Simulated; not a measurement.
```yaml
crystal:
  lattice:
    - [3.12142, 0.00000, 0.00000]
    - [-1.56071, 2.70323, 0.00000]
    - [0.00000, 0.00000, 28.05000]
  atoms:
    - { symbol: Al, position: [0.33333, 0.66667, 0.38484] }
    - { symbol: N, position: [0.66667, 0.33333, 0.38122] }
    - { symbol: Al, position: [0.66667, 0.33333, 0.46056] }
    - { symbol: N, position: [0.33333, 0.66667, 0.46115] }
    - { symbol: Al, position: [0.33333, 0.66667, 0.53943] }
    - { symbol: N, position: [0.66667, 0.33333, 0.53886] }
    - { symbol: Al, position: [0.66667, 0.33333, 0.61515] }
    - { symbol: N, position: [0.33333, 0.66667, 0.61878] }
```

All values below come from PBE+D3(BJ) (plane waves to 420 eV, PAW). Scalar-relativistic, without spin–orbit coupling; PBE gaps are too small against experiment. Its k-point mesh 12×12×1, Fermi–Dirac width 0.01 eV. A dipole correction is on. The atoms were relaxed with the cell held fixed, so the gap belongs to this in-plane lattice constant.

Problem. Name the layers and their stacking, and give its gap.

Solution. 4 layers of AlN-ML, started at antiparallel, no shift (facing Al atop N and N atop Al, held by symmetry; AlN-ML a predicted or substrate-bound sheet, here free).
```
Property                                                                                                                                         Result
---------------------------------------------------------------------  --------------------------------------------------------------------------------
step of the vacuum level across the stack (top less bottom)                                             none, by symmetry (0.01 eV in the run is noise)
bonding between the layers                                             chemical, by the spacing and the binding; the sheets are no longer the free ones
PBE gap over the mesh and listed points off it                                                            3.78 eV, indirect (lowest direct gap 4.00 eV)
valence and conduction edges under the vacuum level of the lower face                                                                  5.37 and 1.59 eV
```
